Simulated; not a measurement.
## Worked example: self-consistent single point of a sheet of CdI₂ (3 atoms in the cell) in the unnamed code

Method of the run: LDA (PW92), default PAW files made with PBE (plane waves; the unnamed code).

This input was run:

Unnamed-code input:
```yaml
# CdI2
crystal:
  lattice:
    - [4.26968000, 0.00000000, 0.00000000]
    - [-2.13484000, 3.69765200, 0.00000000]
    - [0.00000000, 0.00000000, 17.44735600]
  atoms:
    - { symbol: Cd, position: [0.00000000, 0.00000000, 0.50000000] }
    - { symbol: I, position: [0.33333300, 0.66666700, 0.59879300] }
    - { symbol: I, position: [0.66666700, 0.33333300, 0.40120700] }
kpoints:
  mp_grid:
    grid: [6, 6, 1]
hamiltonian:
  xc: lda
  pseudopotentials:
    kind: paw
scf:
  occupations:
    method: cold
    width: 0.1 eV
output:
  forces: true
  eigenvalues: true
  stress: true
```

Output, abridged:

```
WARN the atoms were moved onto the symmetric positions of the space group found under crystal.symmetry.tolerance 1.0e-5 (fractional …
WARN basis.ecutwfc = 420 eV, the default
WARN dft: RAYON_NUM_THREADS=1 ignored (pool sized by the plan → 1); use --threads N
Pseudopotentials: kind: paw
Pseudopotential: Cd, paw, valence charge 20
Pseudopotential: I, paw, valence charge 17
Crystal: 3 atoms, lattice volume = 275.455 Å³
Basis set: ecut = 420 eV, 5369 PW (Γ)
Bands: 33, of which v1, the nominal top of the filled ones, is band 27 counted from 1 (26 counted from 0)
Symmetry: 12 space group operations
Space group: P-3m1 (ITA 164), of the structure as read, at distance tolerance 6.5e-5 Å
k-points: 7 of 36
PAW frozen core: Cd, regenerated for the run's functional, and the local potential with it
PAW frozen core: I, regenerated for the run's functional, and the local potential with it
Initial density: superposition of atomic densities (neutral atoms: chi_scale 0, normalization atom), corrected by the library's trained network
Initial wavefunctions: pseudopotential atomic-orbital guess
Eigensolver: davidson
Functional: x = slater, c = lda
SCF iter   1: F=—  HF=-22831.046747 eV  |F-HF|=—  |Δ(HF+E_count)|=         —  Δρ=3.92e-3  dr2=3.51e-2  ethr=1.77e-3  ⟨swp⟩=11.9  Hψ=1219  notcnv=0
all-band conjugate gradients solve this SCF's bands
preconditioner: auto → Resta (q_TF=auto, 2.079 Å⁻¹)
SCF iter   2: F=—  HF=-22831.036644 eV  |F-HF|=—  |Δ(HF+E_count)|=   1.01e-2  S|Δr|=    0.00e0  Δρ=1.49e-3  dr2=2.83e-3  ethr=6.50e-5  ⟨swp⟩=2.0  Hψ=394  notcnv=0  defer=8
SCF iter   3: F=—  HF=-22831.036541 eV  |F-HF|=—  |Δ(HF+E_count)|=   1.03e-4  S|Δr|=    0.00e0  Δρ=5.52e-4  dr2=4.03e-4  ethr=5.24e-6  ⟨swp⟩=1.4  Hψ=239  notcnv=0  defer=8
SCF iter   4: F=—  HF=-22831.036577 eV  |F-HF|=—  |Δ(HF+E_count)|=   3.61e-5  S|Δr|=    0.00e0  Δρ=5.98e-5  dr2=7.79e-6  ethr=7.46e-7  ⟨swp⟩=2.7  Hψ=302  notcnv=0  defer=8
SCF iter   5: F=—  HF=-22831.036469 eV  |F-HF|=—  |Δ(HF+E_count)|=   1.08e-4  S|Δr|=    0.00e0  Δρ=1.38e-5  dr2=4.30e-7  ethr=1.44e-8  ⟨swp⟩=3.0  Hψ=420  notcnv=0  defer=9
SCF iter   6: F=—  HF=-22831.036470 eV  |F-HF|=—  |Δ(HF+E_count)|=   3.23e-7  S|Δr|=    0.00e0  Δρ=6.16e-6  dr2=1.39e-7  ethr=1.85e-10  ⟨swp⟩=13.9  Hψ=1248  notcnv=0
SCF iter   7: F=-22831.036470 eV  HF=-22831.036470 eV  |F-HF|=1.44e-9  |Δ(HF+E_count)|=   1.76e-8  S|Δr|=    0.00e0  Δρ=1.07e-6  dr2=5.39e-9  ethr=1.85e-10  ⟨swp⟩=6.4  Hψ=826  notcnv=0
SCF 1 converged in 7 iterations: F = -22831.036470 eV  dr2 = 5.39e-9
SCF converged after 7 iterations
Stability not checked (fill_not_monotonic)
Free energy (F): -22831.036470 eV
Harris-Foulkes:  -22831.036470 eV  (|F-HF|=1.44e-9)
Internal energy: -22831.036470 eV  (E = F + TS)
E sigma→0 (E₀):  -22831.036470 eV
Fermi energy:    -0.483057 eV
Step filling:    the computed levels leave a gap of 2.3086 eV = 23.1 smearing widths
--- Per-component energies (eV) ---
  E_band       = -1678.821165
  E_kinetic    = 883.346846
  E_local      = -31958.017870  (includes V_loc(G=0)·N_el)
  E_nonlocal   = -130.045789
  E_hartree    = 15692.108300
  E_xc         = -428.683105
  E_vxc        = -476.811338  (∫ρ·V_xc dr)
  E_paw        = -13267.755176  (= ΣΔE_a)
  E_vpaw       = -1381.517586  (= ΣTr[D̂ρ^β])
  E_aug_tail   = 0.000130  (compensation charges beyond the density's cutoff)
  E_ewald      = 6375.681196
  E_core_change = 2.328999  (= ΣΔE_core)
  E_smearing   = 0.000000  (= −TS)
  E_closure    = 0.000000  (closes the sum)
  Σ components = -22831.036470   (vs F -22831.036470, Δ=0.00e0)
--- Forces (eV/Å), atoms counted from 1 ---
  atom   1  Cd     0.00000000    -0.00000000     0.00000000
  atom   2  I     -0.00000000     0.00000000    -0.41017775
  atom   3  I      0.00000000    -0.00000000     0.41017775
  max |Σ_I F_I| component: 4.63e-18 eV/Å
--- Stress (GPa, compression-positive) ---
       -1.001898      -0.000000       0.000000
       -0.000000      -1.001898      -0.000000
        0.000000      -0.000000      -0.822438
  P = ⅓ Tr σ = -0.9421 GPa (-9.421 kbar)
  The stress holds the Pulay correction. Without it, at fixed plane waves, as pw.x and ABINIT print it: P = -0.9534 GPa
--- Band table (eV; the first three rows and the last of 7) ---
  k-point 0: bands = ["-102.8774", "-64.0264", "-64.0264", "-64.0209", "-45.3609", "-45.3609", "-45.3609", "-45.3609", "-45.3457", "-45.3457", "-45.3454", "-45.3454", "-45.3395", "-45.3394", "-13.6785", "-13.1985", "-9.1871", "-9.1871", "-9.0704", [...]
  k-point 1: bands = ["-102.8774", "-64.0264", "-64.0264", "-64.0209", "-45.3609", "-45.3609", "-45.3608", "-45.3608", "-45.3457", "-45.3457", "-45.3455", "-45.3454", "-45.3394", "-45.3393", "-13.5580", "-13.1664", "-9.1693", "-9.1349", "-9.0451", [...]
  k-point 2: bands = ["-102.8774", "-64.0265", "-64.0264", "-64.0208", "-45.3609", "-45.3609", "-45.3605", "-45.3605", "-45.3458", "-45.3458", "-45.3456", "-45.3454", "-45.3393", "-45.3392", "-13.2901", "-13.1051", "-9.1515", "-9.0796", "-8.9979", [...]
  k-point 6: bands = ["-102.8773", "-64.0265", "-64.0265", "-64.0208", "-45.3607", "-45.3606", "-45.3606", "-45.3606", "-45.3459", "-45.3457", "-45.3457", "-45.3455", "-45.3391", "-45.3391", "-13.0641", "-13.0641", "-9.0315", "-9.0315", "-8.9698", [...]
```

The run converged in 7 iterations.

The starting cell was generated: these elements placed on a structure prototype, without a prior relaxation; it need not be a known phase or ordering of this composition. Its lattice was rescaled in the plane by a random factor within 2.5 % of one. Spin-orbit coupling is off.
